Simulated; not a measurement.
A computed series for AgBr: response to strain

Base system: AgBr in the rock salt structure (space group Fm-3m, No. 225; a = 5.841 Å). Axes: x, y, z lie along the cube axes.

Strains are applied to the cell and any free atomic positions relax; under biaxial strain the out-of-plane vector relaxes too; under stress the whole cell relaxes.

Levels (PAW): PBE (420 eV, without spin-orbit coupling); r2SCAN (500 eV, scalar-relativistic without spin-orbit coupling).

The base cell above is that of PBE; each level relaxes its own structures.

| case | shift of the gap caused by the change, PBE | shift of the gap caused by the change, r2SCAN |
|---|---|---|
| biaxial strain −0.52 %, plane normal [001], relaxed out of plane | -0.04 eV | (withheld) |
| biaxial strain −0.22 %, plane normal [001], relaxed out of plane | -0.01 eV | -0.01 eV |
| biaxial strain +2.36 %, plane normal [001], relaxed out of plane | -0.11 eV | (withheld) |
| isotropic strain −3.71 % | -0.02 eV | (withheld) |
| isotropic strain −0.93 % | -0.01 eV | (withheld) |
| isotropic strain +2.95 % | +0.05 eV | +0.02 eV |
| uniaxial strain ε_xx = +1.38 % | -0.03 eV | (withheld) |
| uniaxial strain ε_yy = +0.97 % | -0.02 eV | -0.03 eV |
| uniaxial strain ε_yy = +1.28 % | -0.03 eV | -0.04 eV |
| uniaxial stress, 1 GPa compression along z | -0.11 eV | -0.09 eV |
| strain tensor (xx, yy, zz, yz, xz, xy) = (+0.38, +0.95, +2.14, +0.05, −0.83, −0.72) % | -0.03 eV | -0.05 eV |
| strain tensor (xx, yy, zz, yz, xz, xy) = (+1.83, −0.18, −2.00, −0.38, −1.17, −0.32) % | -0.10 eV | (withheld) |

Problem. What belongs in the blanks?

Solution. 
- biaxial strain −0.52 %, plane normal [001], relaxed out of plane, shift of the gap caused by the change, r2SCAN: -0.03 eV
- biaxial strain +2.36 %, plane normal [001], relaxed out of plane, shift of the gap caused by the change, r2SCAN: -0.12 eV
- isotropic strain −3.71 %, shift of the gap caused by the change, r2SCAN: +0.03 eV
- isotropic strain −0.93 %, shift of the gap caused by the change, r2SCAN: 0.00 eV
- uniaxial strain ε_xx = +1.38 %, shift of the gap caused by the change, r2SCAN: -0.04 eV
- strain tensor (xx, yy, zz, yz, xz, xy) = (+1.83, −0.18, −2.00, −0.38, −1.17, −0.32) %, shift of the gap caused by the change, r2SCAN: -0.11 eV

The two levels differ by at most about 0.05 eV. They disagree on the order of isotropic strain +2.95 % and isotropic strain −3.71 %.

Stability under load was not tested beyond the relaxation.
